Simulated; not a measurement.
Step by step: energy of one form of Si over another

This concerns the energy of one form of Si over another. The value is E(A) − E(B), in meV per atom.

A: Si (Ia-3d), 48 atoms in the cell; this is a structure built by hand that this text hasn't matched to a measured one. Conventional cell: a = 14.5784 Å, b = 14.5784 Å, c = 14.5784 Å, α = 90.00°, β = 90.00°, γ = 90.00°.

B: Si (diamond, Fd-3m), 2 atoms in the cell. Conventional cell: a = b = c = 5.470 Å, α = β = γ = 90.00°.

The program with PAW potentials; structures come from PBE relaxations, nuclei static, no net charge. The program runs with its default PAW set. Larger cells are relaxed on a coarser mesh till forces fall under 0.03 eV/Å, which some starts already meet. A dispersion term (D3(BJ), or D4 for r2SCAN) was computed beside these levels and is taken off wherever the name lacks it. No phonons were computed, so the higher form may be unstable once its symmetry is let go.

Total energies of the cells in eV, at zero smearing width. They compare only within one column; the weights balance every element.

```json
[
 {"cell": "A: Si (Ia-3d)", "atoms": "48", "weight": "+1", "PBE": "-30484.75658"},
 {"cell": "B: Si (diamond)", "atoms": "2", "weight": "−24", "PBE": "-1271.61962"}
]
```

PBE: (-30484.75658) − 24 × (-1271.61962) = 34.114 eV; dividing by 48 atoms gives 711 meV/atom.

What follows from the PBE value: Against the thermal energy at 300 K, k_BT = 25.9 meV, the difference of 710.7 meV per atom is 27 k_BT. To turn the order at 1000 K, where k_BT = 86.2 meV, the higher one would need 8.2 k_B per atom more entropy.
